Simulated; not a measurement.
Band offsets of MgSe less InP at a (110) junction, both in the zinc blende type (MgSe held in this type, which need not be the stable form) on the lattice of Ge, plain interfaces, from a 7/7 superlattice relaxed at PBE. Every level ran on that geometry; hybrids on coarser meshes.

Levels used, each named beside its values: PBE (plane waves to 420 eV, PAW); r2SCAN (plane waves to 500 eV, PAW); HSE06 (plane waves to 420 eV, PAW); HSE06 with spin-orbit coupling (plane waves to 420 eV, PAW). Geometries and values that name no level are of the first. Values not marked SOC have no spin–orbit coupling; PBE gaps are too small against experiment. Its k-point mesh 6×4×1, Fermi–Dirac width 0.01 eV. HSE06 ran on meshes of its own (5×4×5, 4×3×1, 4×3×4); its edges and gaps are taken over the mesh and over extra points off it, mostly where PBE has its edges.

```
level      valence offset (eV)  conduction offset (eV)  alignment
---------  -------------------  ----------------------  ---------
PBE                      -1.23                       –          –
r2SCAN                   -1.34                   +0.87     type I
HSE06+SOC                  ___                     ___        ___
```

Task: Fill in the missing entries.

Result: 
- HSE06+SOC, valence offset (eV): -1.37
- HSE06+SOC, conduction offset (eV): +0.72
- HSE06+SOC, alignment: type I

Against the last row, PBE's valence offset differs by +0.14 eV (PBE less that row).
